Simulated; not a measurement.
Given:

```
CELL_PARAMETERS angstrom
      0.05088     2.87875     2.78462
      2.87875     0.05088     2.78462
      2.92963     2.92963     0.00000
ATOMIC_POSITIONS crystal
  Ga 0.00240 0.00240 0.99760
  As 0.24760 0.24760 0.25240
```

Calculation: r2SCAN with spin-orbit coupling, rigid bands (plane waves, PAW). Condition of this run: uniaxial stress along [110] of -3.6 GPa (compression positive) (the target of the relaxation). Geometry: cell and atoms relaxed with PBEsol, then loaded as said.

Q: Predict the conductivity mass (n e² τ/σ) of dilute electrons at 300 K, by direction if it differs.

A: 0.054 (x), 0.054 (y), 0.048 (z) mₑ, from the diagonal elements of σ. x and y are not principal axes: in the xy plane these lie along [110] and perpendicular to it, and electrons are slightly lighter along [110].

Q: What conductivity effective mass do dilute holes have at 300 K?

A: 0.33 (x), 0.33 (y), 0.22 (z) mₑ, again from the diagonal elements of σ. The xy plane is far from isotropic: σxy is large and negative, so holes are much heavier along [110] than perpendicular to it.

Q: And the band gap?

A: 0.63 eV at this level; semilocal functionals usually fall short of the measured gap.

Rigid bands, one relaxation time for all states, no polarons. Geometry: cell and atoms relaxed with PBEsol.
